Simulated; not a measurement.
Reference: GaP (F-43m), PBE with spin-orbit coupling, rigid bands (plane waves, PAW); axes and stresses refer to this cell.

```
GaP
1.0
    0.00000     2.71923     2.71923
    2.71923     0.00000     2.71923
    2.71923     2.71923     0.00000
Ga P
1 1
Cartesian
  0.00000   0.00000   0.00000
  1.35961   1.35961   1.35961
```

Seebeck coefficient, p-type 1e19 cm⁻³: 320 μV/K
electron conductivity mass: 0.35 mₑ
band gap: 1.55 eV

**Question.** Change: biaxial stress in (111) of 1.4 GPa (compression positive). What happens to Seebeck coefficient, p-type 1e19 cm⁻³, electron conductivity mass, band gap?

**Answer.** Seebeck coefficient, p-type 1e19 cm⁻³ decreases to 300 μV/K; electron conductivity mass moves little, to 0.35 mₑ; band gap shrinks to 1.50 eV.

**Question.** Change: biaxial stress in (111) of 4.2 GPa (compression positive). What happens to Seebeck coefficient, p-type 1e19 cm⁻³, electron conductivity mass, band gap?

**Answer.** Seebeck coefficient, p-type 1e19 cm⁻³ drops to 279 μV/K; electron conductivity mass increases to 0.36 mₑ; band gap drops to 1.36 eV.

**Question.** Change: hydrostatic pressure of -4.2 GPa (compression positive). What happens to Seebeck coefficient, p-type 1e19 cm⁻³, electron conductivity mass, band gap?

**Answer.** Seebeck coefficient, p-type 1e19 cm⁻³ moves little, to 326 μV/K; electron conductivity mass falls to 0.124 mₑ; band gap decreases to 1.40 eV.

**Question.** Change: hydrostatic pressure of 1.4 GPa (compression positive). What happens to Seebeck coefficient, p-type 1e19 cm⁻³, electron conductivity mass, band gap?

**Answer.** Seebeck coefficient, p-type 1e19 cm⁻³ moves little, to 319 μV/K; electron conductivity mass moves little, to 0.35 mₑ; band gap moves little, to 1.53 eV.

**Question.** Change: hydrostatic pressure of 2.8 GPa (compression positive). What happens to Seebeck coefficient, p-type 1e19 cm⁻³, electron conductivity mass, band gap?

**Answer.** Seebeck coefficient, p-type 1e19 cm⁻³ moves little, to 317 μV/K; electron conductivity mass moves little, to 0.35 mₑ; band gap shrinks to 1.50 eV.

**Question.** Change: hydrostatic pressure of 5.6 GPa (compression positive). What happens to Seebeck coefficient, p-type 1e19 cm⁻³, electron conductivity mass, band gap?

**Answer.** Seebeck coefficient, p-type 1e19 cm⁻³ moves little, to 315 μV/K; electron conductivity mass moves little, to 0.35 mₑ; band gap drops to 1.44 eV.

Masses are for dilute carriers at 300 K, harmonic means over directions unless an axis is named. Seebeck coefficients are for the stated density at 300 K, with one relaxation time for all states and whether or not that doping can be reached. Cells and atoms were relaxed with PBEsol, and the bands computed with PBE on them. Stresses and pressures are the targets of the PBEsol relaxation.  The structure type is held under load, also where the real crystal would transform.
